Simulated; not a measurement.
An input (PBEsol-D3(BJ), no spin-orbit coupling):

Input:
```yaml
crystal:
  lattice:
    - [3.2744964412, 0, 0]
    - [-1.6372482206, 2.8357971027, 0]
    - [0, 0, 7.320418257]
  atoms:
    - { symbol: Ti, position: [0, 0, 0] }
    - { symbol: Pb, position: [0.3333333333, 0.6666666667, 0.3102304614] }
    - { symbol: Pb, position: [0.6666666667, 0.3333333333, 0.6897695386] }
basis: { ecutwfc: 420, ecutrho_ratio: 4, xc_grid: 2, fft_grid_basis: typed }
kpoints: { mp_grid: { grid: [16, 16, 7] } }
hamiltonian:
  xc: pbesol
  dispersion: d3bj
  pseudopotentials: { kind: paw }
scf: { occupations: { method: fermi_dirac, width: 0.05 }, convergence: { dr2_threshold: 0.0000000003 } }
output: { forces: true, stress: true }
checkpoint: { write: state.ck, write_every: 1000 }
```

Which symmetry and how many k-points will the program report, and about how many plane waves at Γ?

Space group P-3m1 (ITA 164) with 12 operations, k-points 183 of 1792, and 1357 plane waves at Γ.

Whether these cells are dynamically stable was not tested. The final runs are not spin-polarised. The cell was made from TiS2 by this change: S → Pb; the result is a hypothetical phase, not in the database extracts checked. TiPb2 changed shape or symmetry markedly on relaxing and may have left the parent's structure type.
